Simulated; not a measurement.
Base system: Mg₃Sb₂ (space group P-3m1, No. 164; a = 4.596 Å, c = 7.272 Å).

The change: an isotropic linear strain of −4.83 %, atoms relaxed at fixed cell.

Levels (PAW): PBE (420 eV, spin-orbit coupling left out); r2SCAN (500 eV, no spin-orbit coupling).

The geometry is relaxed with PBE.

| Item | Result |
|---|---|
| PBE pressure | 8.5 GPa |
| PBE band gap | zero |
| PBE gap character | absent |
| PBE smallest direct gap | 1.31 eV |

Question: Predict the pressure, band gap, gap character and smallest direct gap from r2SCAN.

Answer: The pressure drops by 0.7 GPa, from 8.5 GPa to 7.8 GPa; the band gap changes from zero to 0.35 eV; the gap character goes from absent to indirect, Γ → K; the smallest direct gap grows by 0.47 eV (1.31 eV → 1.78 eV).

Single points use the geometry relaxed with PBE. Their cutoffs differ, which shifts pressures a little. With Sb present, leaving out spin-orbit coupling can change the band edges. Stability against distortions was not tested. The final runs are not spin-polarised. Gaps under 0.05 eV, about the width of the smearing, are given as zero. A zero or small gap of Mg3Sb2 can be the functional's error rather than a property of the material.
